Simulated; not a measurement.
## What uniaxial strain ε_zz = +2.00 % does to Si

The parent structure is Si in the diamond structure (space group Fd-3m, No. 227; a = 5.470 Å). Axes: x, y, z lie along the cube axes.

It is then changed as follows: the cell is stretched by 2.00 % along z with no lateral relaxation, atoms relaxed at fixed cell.

Calculations: unnamed code, PBE, PAW, cutoff 420 eV, no spin-orbit coupling. Γ-centred 10×10×10 mesh, Fermi–Dirac width 0.05 eV.

```json
[
 {"quantity": "volume per atom", "base": "20.46 Å³", "changed": "20.87 Å³", "shift": "+0.41 Å³"},
 {"quantity": "space group", "base": "Fd-3m (No. 227)", "changed": "I4_1/amd (No. 141)", "shift": "–"},
 {"quantity": "shortest interatomic distance", "base": "2.369 Å", "changed": "2.385 Å", "shift": "+0.016 Å"},
 {"quantity": "energy relative to the base (free energy F)", "base": "0 meV/atom", "changed": "+3.9 meV/atom", "shift": "+3.9 meV/atom"},
 {"quantity": "pressure (mean of the normal stresses, compression positive)", "base": "0.00 GPa", "changed": "-1.70 GPa", "shift": "-1.694 GPa"},
 {"quantity": "band gap", "base": "0.61 eV", "changed": "0.55 eV", "shift": "-0.068 eV"},
 {"quantity": "gap character", "base": "–", "changed": "indirect, Γ → Γ–X (87 % along)", "shift": "–"},
 {"quantity": "smallest direct gap", "base": "2.55 eV", "changed": "2.45 eV", "shift": "-0.106 eV"},
 {"quantity": "electron mass", "base": "0.94 mₑ along k, 0.20 mₑ across (off the special points)", "changed": "0.93 mₑ along k, 0.20 mₑ across (off the special points)", "shift": "–"},
 {"quantity": "valence-band top at Γ (three highest levels, from the VBM)", "base": "0.00, 0.00, 0.00 eV", "changed": "0.00, 0.00, -0.14 eV", "shift": "–"},
 {"quantity": "valley order (the lowest conduction-band minima on the path, energy above the VBM, named in the base's zone)", "base": "a point along ⟨100⟩, about 1.0 Å⁻¹ from Γ 0.61 eV; L along ⟨111⟩ 1.46 eV", "changed": "a point along [100], about 1.0 Å⁻¹ from Γ 0.55 eV; a point along [001], about 1.0 Å⁻¹ from Γ 0.71 eV; L along [1-11] 1.33 eV", "shift": "–"},
 {"quantity": "stress (xx, yy, zz, yz, xz, xy; compression positive)", "base": "–", "changed": "(-1.05, -1.05, -3.00, 0.00, 0.00, 0.00) GPa", "shift": "–"}
]
```

Cost of the whole job for the changed cell (relaxation, final SCF and bands): about 10 core-seconds (a rough figure).

Effective masses come from finite differences of ±0.01 Å⁻¹. Along k means along the line from Γ to the band edge. No phonon test of stability was made. Labels are those of the standard path for the cell's own space group.
